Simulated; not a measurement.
Substrate model: C(100) 2x1 dimer surface, 2 rows of 3 dimers, 6 layers, bottom layer H-capped and fixed; cell 10.1 x 7.5 Å; about 4 Å thick over the host's atoms, 24 atoms held. Calculation: PBE-D3(BJ) (plane waves to 420 eV, PAW). k mesh 1 x 2 x 1. The slab states were run without spin polarisation. A thicker slab, a larger cell or a denser mesh can move such energies by a tenth of an eV or more. No zero-point or entropy terms are included. Each state was relaxed from one prepared geometry.

One GeH4 a cell is brought to C(100)-2x1. Relaxed result near the molecule:

```
atom     x (Å)  y (Å)   z (Å)
------  ------  -----  ------
C(14)   11.255  3.144   6.277
C(16)   10.774  4.401   5.583
C(28)   11.255  5.658   6.278
C(57)    7.609  3.144   6.278
C(59)    8.090  4.402   5.583
C(71)    7.609  5.658   6.277
Ge(a0)   9.341  4.022   9.265
H(a1)    9.477  2.737   8.434
H(a2)   10.489  4.092  10.282
H(a3)    7.985  4.029   9.983
H(a4)    9.425  5.233   8.322
```

Problem. What is the adsorption energy against the free GeH4 and the slab before, and how much of it is dispersion?

Solution. -0.26 eV (negative: bound); the D3 term gives -0.27 eV of it. Its closest contacts to the rest of the cell: H(a4)...C(71) 2.77 Å, H(a4)...C(28) 2.78 Å, H(a1)...C(14) 2.83 Å.
